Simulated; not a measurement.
Consider this model of amorphous Ga24O37Be.

```xyz
62
Lattice="9.1013 -0.0871 -0.0478 -0.0871 9.0871 -0.1782 -0.0478 -0.1782 9.2390" Properties=species:S:1:pos:R:3 pbc="T T T"
Ga     5.0159     8.3373     3.1644
Ga     1.1116     2.7236     4.2314
Ga     8.0863     4.9304     8.4340
Ga     1.2837     3.8266     1.2563
Ga     7.3107     2.9106     2.3255
Ga     4.4635     3.4757     0.5919
Ga     0.2596     2.7617     7.1027
Ga     1.2836    -0.0548     5.9926
Ga     5.8121     0.5494     0.3207
Ga     3.1710     5.4415     3.0114
Ga     2.2635     8.9983     2.7375
Ga     5.9516     2.9171     6.9597
Ga     7.5322     8.0520     7.3821
Ga     6.0209     6.1621     1.5513
Ga     4.8912     0.1157     6.6723
Ga     2.9533     6.8029     5.7511
Ga     8.9066     5.8998     2.8557
Ga     5.2170     5.8549     7.5610
Ga     6.4379     5.1031     4.4707
Ga     3.3477     4.0576     6.3723
Ga     2.3690     0.9088     9.0950
Ga     7.6244     0.7118     4.6860
Ga     4.3423     2.4175     3.8915
Ga     8.6541    -0.1023     1.6338
O      4.3661     2.5073     5.7723
O      0.1581     3.0129     2.5210
O      8.3240     5.4645     4.6019
O      5.8202     0.1858     4.8512
O      5.9119     6.5491     3.4280
O      1.4421     0.2804     1.2792
O      5.9548     2.3727     1.0086
O      8.3444     8.6865     5.8148
O      6.0322     3.3884     3.6634
O      1.2107     1.1154     7.5858
O      1.5765     3.5806     6.0072
O      4.4096     5.0557     1.5974
O      7.7111    -0.0294     0.0187
O      4.5823     3.7001     8.0404
O      7.6787     3.3143     7.5770
O      7.5899     4.9352     1.8547
O      1.4823     0.8216     4.3167
O      8.4623     6.3807     7.2737
O      3.1614     8.6330     5.9277
O      2.7202     2.7877     0.6261
O      1.4762     5.4480     2.1987
O      3.3577     5.8227     7.3151
O      5.7355     7.5958     7.0584
O      5.9535     4.7754     6.1966
O      5.6264     8.0939     1.3772
O      8.5822     2.2418     5.2360
O      3.6316     5.3587     4.8189
O      6.1963     1.1253     7.4821
O      0.5933     4.1169     8.8277
O      6.4259     5.6727     8.9736
O      4.0423     0.8686     2.8931
O      8.9731     7.6949     2.6547
O      7.5816     0.9814     2.7848
O      2.7679     3.3627     3.3992
O      3.2510     7.4555     3.1673
O      4.0508     0.2920     8.7154
O      1.1732     7.1206     5.4887
Be     8.9718     6.2842     5.7772
```

Level of theory: PBE, scalar-relativistic without spin-orbit coupling (plane waves to 420 eV, PAW).

It comes from a melt-quench run on a machine-learned potential (CHGNet), relaxed afterwards by DFT. O atoms were pushed apart under 1.9 Å during the dynamics, to hinder bonds among them. The hot cell started wider than the set density and was brought back towards it in steps. It is the lowest in DFT energy of 2 quenches. It is a model cell: composition and starting density were chosen by hand, and all elements were melted together. No dispersion term was used. Its density is the set value, 4.945 g/cm³. The quench (nominally 280 K/ps over its main leg) was far faster than any real one, so the model tends to hold more defects than a real film. One small periodic cell is one sample of the glass; other quenches scatter about these values. The volume was held where the preparation left it and the shape relaxed, at a PBE pressure of -0.5 GPa (tension). Stress components on the final sampling reach 0.6 GPa.

Neighbours within Ga-Ga 2.68 Å, Ga-O 2.40 Å, Ga-Be 2.40 Å, O-O 1.58 Å, O-Be 1.94 Å, Be-Be 2.11 Å count as bonded. Two cations that share two anions don't count as bonded, nor two that share one unless they lie closer than Ga-Ga 2.61 Å, Ga-Be 2.33 Å, Be-Be 2.05 Å.

Give the coordination numbers, mean bond lengths and angles.


| Quantity | Value |
|---|---|
| Mean coordination of Ga by anions | 4.50 (12 with 4, 12 with 5) |
| Mean coordination of O | 3.00 (1 with 2, 35 with 3, 1 with 4) |
| Mean coordination of Be by anions | 3.00 (1 with 3) |
| Mean Ga-O bond | 1.934 Å (spread 0.089 Å, 108 counted) |
| Mean O-Be bond | 1.565 Å (spread 0.019 Å, 3 counted) |
| Bond angle at Ga | mean 107.6°, spread 22.5° |
| Bond angle at O | mean 116.5°, spread 13.6° |

Ga is split evenly between four and five neighbours. Which Ga atoms have four, and which O atoms depart from three?

Ga3 has 4 (O39 1.87 Å, O53 1.88 Å, O42 1.89 Å, O54 1.90 Å); Ga4 has 4 (O53 1.85 Å, O26 1.88 Å, O44 1.88 Å, O45 1.89 Å); Ga6 has 4 (O38 1.84 Å, O36 1.87 Å, O44 1.87 Å, O31 1.90 Å); Ga11 has 4 (O59 1.88 Å, O41 1.88 Å, O30 1.91 Å, O55 1.94 Å); Ga13 has 4 (O32 1.88 Å, O47 1.88 Å, O37 1.89 Å, O42 1.92 Å); Ga16 has 4 (O61 1.83 Å, O51 1.85 Å, O43 1.85 Å, O46 1.89 Å); Ga17 has 4 (O56 1.81 Å, O27 1.89 Å, O45 1.89 Å, O40 1.91 Å); Ga19 has 4 (O48 1.82 Å, O29 1.86 Å, O27 1.92 Å, O33 1.94 Å); Ga21 has 4 (O60 1.83 Å, O44 1.89 Å, O30 1.90 Å, O34 1.91 Å); Ga22 has 4 (O28 1.89 Å, O50 1.89 Å, O32 1.90 Å, O57 1.92 Å); Ga23 has 4 (O55 1.87 Å, O25 1.88 Å, O58 1.90 Å, O33 1.96 Å); Ga24 has 4 (O56 1.81 Å, O37 1.87 Å, O57 1.91 Å, O30 1.95 Å); O38 has 4 (Ga6 1.84 Å, Ga12 1.91 Å, Ga20 2.11 Å, Ga18 2.30 Å); O56 has 2 (Ga24 1.81 Å, Ga17 1.81 Å).

List the pairs of like atoms that count as bonded by the rules above.

There are none by these rules.
